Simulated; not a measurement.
```yaml
crystal:
  lattice:
    - [14.50000, 0.00000, 0.00000]
    - [0.00000, 14.50000, 0.00000]
    - [0.00000, 0.00000, 6.49392]
  atoms:
    - { symbol: Sn, position: [0.40460, 0.40460, 0.00000] }
    - { symbol: Te, position: [0.39210, 0.39210, 0.50000] }
    - { symbol: Te, position: [0.39210, 0.60790, 0.00000] }
    - { symbol: Sn, position: [0.40460, 0.59540, 0.50000] }
    - { symbol: Te, position: [0.60790, 0.39210, 0.00000] }
    - { symbol: Sn, position: [0.59540, 0.40460, 0.50000] }
    - { symbol: Sn, position: [0.59540, 0.59540, 0.00000] }
    - { symbol: Te, position: [0.60790, 0.60790, 0.50000] }
```

Computed with PBE (plane waves to 420 eV, PAW). Mesh 1×1×6. No spin polarisation. Periodic along z alone, with about 11 Å of vacuum beside it. An idealised model, cut from the bulk lattice. It keeps the symmetry and period of its start, so it need not be a minimum against all distortions. Values not marked SOC lack spin–orbit coupling. On relaxing, bonds broke or formed, so the name tells the start alone.

Task: Tabulate the two highest filled and two lowest empty levels along the axis, from the valence top.

Result: 
```tsv
k (2π/c)	v2 (eV)	v1 (eV)	c1 (eV)	c2 (eV)
0.000	-0.64	-0.64	1.55	1.55
0.042	-0.64	-0.64	1.55	1.55
0.083	-0.65	-0.65	1.54	1.54
0.125	-0.66	-0.66	1.54	1.54
0.167	-0.67	-0.67	1.54	1.54
0.208	-0.69	-0.69	1.54	1.54
0.250	-0.69	-0.69	1.55	1.55
0.292	-0.67	-0.49	1.57	1.57
0.333	-0.60	-0.29	1.34	1.60
0.375	-0.47	-0.23	1.20	1.63
0.417	-0.28	-0.28	1.28	1.51
0.458	-0.09	-0.09	1.26	1.26
0.500	0.00	0.00	1.14	1.14
```
